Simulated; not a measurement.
Start of a relaxation of (AlN)1/(GaN)5 wurtzite (0001) superlattice on GaN:

```
CELL_PARAMETERS angstrom
      3.21814     0.00000     0.00000
     -1.60907     2.78699     0.00000
      0.00000     0.00000    15.57048
ATOMIC_POSITIONS crystal
  Al 0.33333 0.66667 0.00000
  N  0.33333 0.66667 0.11887
  Ga 0.66667 0.33333 0.16063
  N  0.66667 0.33333 0.28725
  Ga 0.33333 0.66667 0.32901
  N  0.33333 0.66667 0.45564
  Ga 0.66667 0.33333 0.49740
  N  0.66667 0.33333 0.62403
  Ga 0.33333 0.66667 0.66579
  N  0.33333 0.66667 0.79241
  Ga 0.66667 0.33333 0.83417
  N  0.66667 0.33333 0.96080
```

Computed with PBE (plane waves to 420 eV, PAW). Spin–orbit coupling is left out. Its k-point mesh 9×9×2, Fermi–Dirac width 0.01 eV.

Held fixed: cell quantities a, b, angles; free forces relaxed under 0.02 eV/Å.

Task: What does it relax into, and how much energy is released?

Result: The energy falls by 0.032 eV, and the end has space group P3m1, which the start had and the run cannot lower.

```
CELL_PARAMETERS angstrom
      3.21814     0.00000     0.00000
     -1.60907     2.78699     0.00000
      0.00000     0.00000    15.59773
ATOMIC_POSITIONS crystal
  Al 0.33333 0.66667 0.99720
  N  0.33333 0.66667 0.11945
  Ga 0.66667 0.33333 0.16140
  N  0.66667 0.33333 0.28819
  Ga 0.33333 0.66667 0.32940
  N  0.33333 0.66667 0.45623
  Ga 0.66667 0.33333 0.49744
  N  0.66667 0.33333 0.62428
  Ga 0.33333 0.66667 0.66548
  N  0.33333 0.66667 0.79231
  Ga 0.66667 0.33333 0.83373
  N  0.66667 0.33333 0.96090
```
